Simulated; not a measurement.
Start from InSb in the zinc blende structure (space group F-43m, No. 216; a = 6.519 Å).

Perturbation: a hydrostatic pressure of 22.5 GPa.

Levels (PAW): PBEsol (420 eV, spin-orbit coupling left out); PBEsol+SOC (420 eV, spin-orbit coupling included).

The geometry is relaxed with PBEsol.

| Property | Value |
|---|---|
| PBEsol pressure | 22.50 GPa |
| PBEsol width of the top valence band | 4.05 eV |
| PBEsol gap character | indirect, Γ → a point along ⟨100⟩, about 0.9 Å⁻¹ from Γ |
| PBEsol electron mass | 1.1 mₑ along k, 0.19 mₑ across (off the special points) |

Q: What does PBEsol+SOC give at this geometry for the pressure, width of the top valence band, gap character and electron mass?

A: The pressure falls by 0.12 GPa (22.50 GPa → 22.38 GPa); the width of the top valence band increases by 0.21 eV (4.05 eV → 4.26 eV); the gap character is still indirect, Γ → a point along ⟨100⟩, about 0.9 Å⁻¹ from Γ; the electron mass becomes 1.2 mₑ along k, 0.19 mₑ across (off the special points) (PBEsol: 1.1 mₑ along k, 0.19 mₑ across (off the special points)). The threefold valence maximum splits by Δso ≈ 0.86 eV.

Single points use the geometry relaxed with PBEsol. Differences between runs with and without spin-orbit coupling are approximate. Spin-orbit coupling, missing from the scalar runs, can matter with Sb. Load acts through the strain it causes; cell and atoms are relaxed under it. Masses are band curvatures over ±0.01 Å⁻¹ around the edge. Along k means along the line from Γ to the band edge. Stability against distortions was not tested. Real InSb turns to denser, metallic phases far below 22.5 GPa; those were not computed, so the compressed zinc blende cell here is hypothetical. The runs without spin-orbit coupling are not spin-polarised. A zero or small gap of InSb can be the functional's error rather than a property of the material.
